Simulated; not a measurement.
A hypothetical phase is included: elements placed on a structure type, which no database files for this compound.

By PBEsol, the system below comes out a metal.

Number of open channels of spin up (antiferromagnetic (compensated) order, which the run reached from a ferromagnetic start) at the Fermi level over the two-dimensional zone of Cr (Fd-3m, diamond, 2 atoms a cell, 15.5 Å³ an atom, 9 GPa at this level), current along the normal of (110), in fractions of the in-plane reciprocal vectors; no spin-orbit coupling.

All values below come from PBEsol (plane waves, PAW).

```
|99955200000555550000025599|
|99722200005555555000022279|
|97722200000555550000022277|
|57772000000555550000002777|
|05750000000005000000000575|
|00555000000000000000005550|
|00055500000000000000055500|
|00055555000000000005555500|
|00005555555500055555555000|
|00005552255555555522555000|
|00005555555500055555555000|
|00055555000000000005555500|
|00055500000000000000055500|
|00555000000000000000005550|
|05750000000005000000000575|
|57772000000555550000002777|
|97722200000555550000022277|
|99722200005555555000022279|
|99955200000555550000025599|
|99955000000555550000005599|
```
Scale: ten equal steps from 0 (start of '0') to 4 (end of '9'), in the order '0123456789'; x runs from -0.500 to 0.462, y from -0.500 (bottom) to 0.450 (top).

The cell's area is 17.62 Å². Estimate the mean number of channels and the conductance per area of one spin.

Mean 1.04 channels, 52 % of the zone closed; G/A = 3.874 × 10⁻⁵ S × 1.04 / 17.62 Å² = 0.23 × 10¹⁵ S/m².
